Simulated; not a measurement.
A geometry from early in the relaxation of HF on the (110) surface of silicon (H on every dangling bond; a constructed slab, bottom: 2 Si), one in a cell of 42 Å², started at the site 'hollow H-H-H'.

```yaml
crystal:
  lattice:
    - [7.73575, 0.00000, 0.00000]
    - [0.00000, 5.47000, 0.00000]
    - [0.00000, 0.00000, 31.50000]
  atoms:
    - { symbol: Si, position: [0.25441, 0.49780, 0.34731] }
    - { symbol: Si, position: [0.75441, 0.49780, 0.34731] }
    - { symbol: Si, position: [0.00440, 0.25284, 0.34730] }
    - { symbol: Si, position: [0.50440, 0.25284, 0.34730] }
    - { symbol: Si, position: [0.00478, 0.00013, 0.40804] }
    - { symbol: Si, position: [0.50478, 0.00013, 0.40804] }
    - { symbol: Si, position: [0.25478, 0.75047, 0.40805] }
    - { symbol: Si, position: [0.75478, 0.75047, 0.40805] }
    - { symbol: Si, position: [0.25501, 0.50022, 0.46934] }
    - { symbol: Si, position: [0.75501, 0.50022, 0.46934] }
    - { symbol: Si, position: [0.00501, 0.25039, 0.46933] }
    - { symbol: Si, position: [0.50501, 0.25039, 0.46933] }
    - { symbol: Si, position: [0.00501, 0.00022, 0.53066] }
    - { symbol: Si, position: [0.50501, 0.00022, 0.53066] }
    - { symbol: Si, position: [0.25501, 0.75039, 0.53067] }
    - { symbol: Si, position: [0.75501, 0.75039, 0.53067] }
    - { symbol: Si, position: [0.25478, 0.50013, 0.59196] }
    - { symbol: Si, position: [0.75478, 0.50013, 0.59196] }
    - { symbol: Si, position: [0.00478, 0.25048, 0.59195] }
    - { symbol: Si, position: [0.50478, 0.25048, 0.59195] }
    - { symbol: Si, position: [0.00441, 0.99780, 0.65268] }
    - { symbol: Si, position: [0.50441, 0.99780, 0.65268] }
    - { symbol: Si, position: [0.25440, 0.75284, 0.65270] }
    - { symbol: Si, position: [0.75440, 0.75284, 0.65270] }
    - { symbol: H, position: [0.25457, 0.65601, 0.30831] }
    - { symbol: H, position: [0.75457, 0.65601, 0.30831] }
    - { symbol: H, position: [0.00453, 0.09475, 0.30829] }
    - { symbol: H, position: [0.50453, 0.09475, 0.30829] }
    - { symbol: H, position: [0.00457, 0.15600, 0.69169] }
    - { symbol: H, position: [0.50457, 0.15600, 0.69169] }
    - { symbol: H, position: [0.25452, 0.59476, 0.69171] }
    - { symbol: H, position: [0.75453, 0.59476, 0.69171] }
    - { symbol: F, position: [0.00452, 0.51782, 0.74631] }
    - { symbol: H, position: [0.12087, 0.51782, 0.73996] }
```

Slab: 34 atoms, 12.1 Å thick at the start with caps and adatoms under the adsorbate (thin: gaps and levels are the slab's own); k 3x4x1, smearing 0.01 eV, dipole-corrected; one frame; no symmetry held; no spin, no spin-orbit, no U.

Question: Which of the free atoms feel forces over three tenths of the largest in PBE with D3(BJ) dispersion, and what are they? Held atoms (counted from 1): 1, 2, 3, 4, 5, 6, 7, 8, 9, 10, 11, 12, 25, 26, 27, 28.

Answer: 

| atom | Fx (eV/Å) | Fy | Fz |
|---|---|---|---|
| F33 | -0.79 | -0.01 | 0.30 |
| H34 | 0.77 | 0.04 | -0.26 |
| Si23 | -0.01 | 0.12 | -0.24 |
